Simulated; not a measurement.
Consider the formation energy of the neutral V_N in AlN (wurtzite, P6₃mc). Reaction: 36 AlN (wurtzite) → cell A + 1/2 N2 (gas).

Cell A: a supercell of 72 sites of AlN (wurtzite, P6₃mc) with one empty N site amid 4 Al; an odd number of electrons; spin state with PBE: net moment 1.0 μB a cell, k-point mesh 3×3×2.
```xyz
71
Lattice="9.3893 0.0000 0.0000 -4.6946 8.1314 0.0000 0.0000 0.0000 10.0348" Properties=species:S:1:pos:R:3 pbc="T T T"
Al     1.5603     0.8045     2.4986
Al     0.0732     1.8551     5.0594
N      0.0199     1.7860     1.9317
Al     1.5616     0.9269     7.5060
Al     0.0040     1.7985    10.0347
N      1.5613     0.8935     9.4284
N     -0.0227     1.8240     6.9690
Al     0.0041     3.6049     2.5059
Al    -1.5747     4.5185     5.0159
N     -0.0084     3.6411     4.4120
N     -1.5639     4.4986     1.9055
Al    -0.0066     3.6306     7.5402
Al    -1.5699     4.5158    10.0282
N     -0.0008     3.6120     9.4514
N     -1.5718     4.5253     6.9273
Al    -1.5633     6.3059     2.4939
Al    -3.1342     7.2552     4.9229
N     -1.5606     6.3206     4.4092
N     -3.1333     7.1561     1.8470
Al    -1.5706     6.3389     7.4948
Al    -3.1334     7.2090     9.9901
N     -1.5631     6.3192     9.4082
N     -3.1333     7.2626     6.8676
Al     4.6751     0.8961     2.5243
Al     3.0513     1.8569     5.0610
N      4.6440     0.9244     4.4404
N      3.1018     1.7855     1.9323
Al     4.6995     0.9087     7.5369
Al     3.1184     1.7985    10.0348
N      4.6927     0.9023     9.4532
N      3.1464     1.8245     6.9702
Al     3.1184     3.6047     2.5058
Al     1.5614     4.5251     5.0186
N      3.1314     3.6417     4.4121
N      1.5613     4.5182     1.9155
Al     3.1296     3.6310     7.5411
Al     1.5612     4.5211    10.0402
N      3.1235     3.6122     9.4521
N      1.5616     4.5247     6.9355
Al     1.5613     6.3248     2.5100
Al    -0.0108     7.2409     5.0161
N      1.5610     6.3442     4.4243
N     -0.0058     7.2228     1.9112
Al     1.5612     6.3312     7.5238
Al    -0.0052     7.2248    10.0306
N      1.5613     6.3250     9.4382
N     -0.0006     7.2381     6.9274
Al     7.8364     0.8959     2.5244
Al     6.2561     1.8115     5.0216
N      7.8673     0.9242     4.4405
N      6.2558     1.7923     1.9352
Al     7.8130     0.9088     7.5363
Al     6.2561     1.8018    10.0518
N      7.8193     0.9023     9.4526
N      6.2561     1.8107     6.9328
Al     6.2559     3.6064     2.5070
Al     4.6976     4.5184     5.0161
N      6.2561     3.6141     4.4211
N      4.6865     4.4986     1.9056
Al     6.2560     3.6162     7.5274
Al     4.6928     4.5159    10.0285
N      6.2560     3.6069     9.4410
N      4.6949     4.5252     6.9277
Al     4.6858     6.3059     2.4942
Al     3.1329     7.2406     5.0161
N      4.6821     6.3196     4.4096
N      3.1285     7.2229     1.9112
Al     4.6933     6.3390     7.4949
Al     3.1278     7.2249    10.0304
N      4.6858     6.3192     9.4083
N      3.1232     7.2380     6.9275
```

Reference: AlN (wurtzite, P6₃mc), 72 atoms in the cell, the relaxed perfect crystal repeated, atoms not moved again, k-point mesh 3×3×2 on the run's own vectors.

Reference: an isolated N2 molecule (singlet) in a box of 11 × 11 × 13 Å.

All numbers come from an electronic-structure code, plane waves with PAW, its PAW set soft_1, cutoff 420 eV, 500 eV for r2SCAN. The structures are at rest with PBE, within the held lattices; other levels are single points on them. HSE06 runs on coarser k-point meshes, mended by the PBE difference between the two meshes. Neutral cells; Fermi-Dirac smearing of at most 0.05 eV in the solids, energies taken to zero width. The lattices are those relaxed with PBE, so at other levels the solids can be strained, which adds to the spread. Larger cells are relaxed from a start prepared with the learned potential CHGNet, on a coarser mesh till forces fall under 0.03 eV/Å, which some starts already meet. A dispersion term (D3(BJ), or D4 for r2SCAN) was computed beside these levels and is taken off wherever the name lacks it. Space groups of crystals are read within 0.01 Å. Nuclei at rest; no vibrational terms. No structure search was made; lower ones may exist. Spin states are those reached from the starting moments, not proven ground states. Values are for these cell sizes. Mesh and cell size may move defect energies by 0.1 eV or more. The value holds for the reservoirs listed; other chemical potentials shift it.

What is the computed value (r2SCAN)?

6.52 eV, for 36 AlN (wurtzite) → cell A + 1/2 N2 (gas).

How does the value move with the functional?


```csv
Functional,value (eV),less r2SCAN
HSE06,6.27,-0.25
```

The levels shown span 0.25 eV, from HSE06 (6.27) to r2SCAN (6.52).
